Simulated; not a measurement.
Worked example: self-consistent single point of BaF2 (Fm-3m, 3 atoms in the cell) in the unnamed code.

Method of the run: PBE0, default PAW files made with PBE (plane waves; the unnamed code).

```
BaF2
1.0
    0.00000     3.06462     3.06462
    3.06462     0.00000     3.06462
    3.06462     3.06462     0.00000
Ba F
1 2
Direct
  0.00000   0.00000   0.00000
  0.25000   0.25000   0.25000
  0.75000   0.75000   0.75000
```

Reference input (self-consistent single point, DFT, PBE0, plane waves, default PAW files made with PBE): basis.ecutwfc = 420 eV; kpoints.mp_grid.grid = 5 5 5; hamiltonian.xc = pbe0; hamiltonian.pseudopotentials = {kind: paw} (the program's default PAW files); scf.occupations.method = fixed. This run's input differs from it in these lines:

```diff
@@ -18,2 +18,3 @@
   occupations: { method: fixed }
+  exx: { singularity: gygi_baldereschi }
 output:
```

The program printed (abridged):

```
   [... inner SCF lines left out ...]
SCF 1 stopped early in 2 iterations: F = -7572.373971 eV  dr2 = 2.98e-5
Functional: x = 0.75 pbe(κ = 0.804, μ = 0.2195149727645171) + 0.25 exact, c = pbe(β = 0.06672455060314922)
Exchange kernel: α = 0.2500, full range, Gygi–Baldereschi correction, v(0) = 15501.3747 eV·Å³, q-mesh 5×5×5, nearest image of the exchange supercell L = 21.67 …
SCF 2 stopped early in 6 iterations: F = -7576.143296 eV  dr2 = 7.65e-7
hybrid outer 1: dexx = +1.062e-2 eV, tail = 1.42e-5 eV
Exchange kernel: α = 0.2500, full range, Gygi–Baldereschi correction, v(0) = 15501.3747 eV·Å³, q-mesh 5×5×5, nearest image of the exchange supercell L = 21.67 …
SCF 3 converged in 4 iterations: F = -7576.143444 eV  dr2 = 3.67e-10
hybrid outer 2: dexx = +2.505e-7 eV, tail = 6.27e-9 eV, Δε = 1.37e-3 eV (about 3.32e-5 eV left of the loop's levels)
hybrid SCF converged: 2 outer / 10 inner (+2 warm-up), last move |dexx| = 2.50e-7 eV, tail = 6.27e-9 eV
Stability not checked (fock_operator)
Free energy (F): -7576.143444 eV
Frozen-core exchange: fock
Internal energy: -7576.143444 eV  (E = F + TS)
E sigma→0 (E₀):  -7576.143444 eV
Fermi energy:    1.492123 eV
--- Forces (eV/Å), atoms counted from 1 ---
  atom   1  Ba    -0.00000000     0.00000000    -0.00000000
   [... zero for the other atoms too ...]
--- Stress (GPa, compression-positive) ---
        2.288348       0.000000       0.000000
        0.000000       2.288348      -0.000000
       -0.000000      -0.000000       2.288348
  P = ⅓ Tr σ = 2.2883 GPa (22.883 kbar)
  The stress holds the Pulay correction. Without it, at fixed plane waves, as pw.x and ABINIT print it: P = 2.0944 GPa
```

The run converged, with 12 iterations in all over 3 SCF loops. Against the reference run the pressure moves little (2.32 to 2.29 GPa) and the gap on the mesh hardly changes (9.686 to 9.691 eV).

The starting cell comes from a database of computed structures (which also holds hypothetical and non-ambient phases and stackings), without a prior relaxation at this level. Its lattice was rescaled by a random factor within 2.5 % of one. The unnamed code's pressure includes its estimate of the finite-basis (Pulay) stress.

Cost on one core of a shared machine: roughly 50 s.

Keys are those of the unnamed code.
